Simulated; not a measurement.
# CdSiP2, response to strain

Start from CdSiP₂ in the chalcopyrite structure (space group I-42d, No. 122; a = 5.6443 Å, c = 10.5003 Å). Axes: x, y, z lie along a, b, c of the conventional cell.

Strains are applied to the cell and any free atomic positions relax; under biaxial strain the out-of-plane vector relaxes too.

Levels (PAW, earlier PAW set): PBEsol (420 eV, no SOC); HSE06 (420 eV, without spin-orbit coupling).

Band gaps by level, all at the geometries relaxed with PBEsol:

| case | PBEsol | HSE06 |
|---|---|---|
| base | 1.24 eV | 2.00 eV |
| biaxial strain −0.87 %, plane normal [001], relaxed out of plane | 1.33 eV | ___ |
| isotropic strain −0.98 % | 1.18 eV | ___ |
| uniaxial strain ε_zz = −0.60 % | 1.20 eV | ___ |

### Question
Some entries are withheld; estimate them.

### Answer

- biaxial strain −0.87 %, plane normal [001], relaxed out of plane, HSE06: 2.09 eV
- isotropic strain −0.98 %, HSE06: 1.93 eV
- uniaxial strain ε_zz = −0.60 %, HSE06: 1.95 eV

Single points use the geometry relaxed with PBEsol. Stability against distortions was not tested.
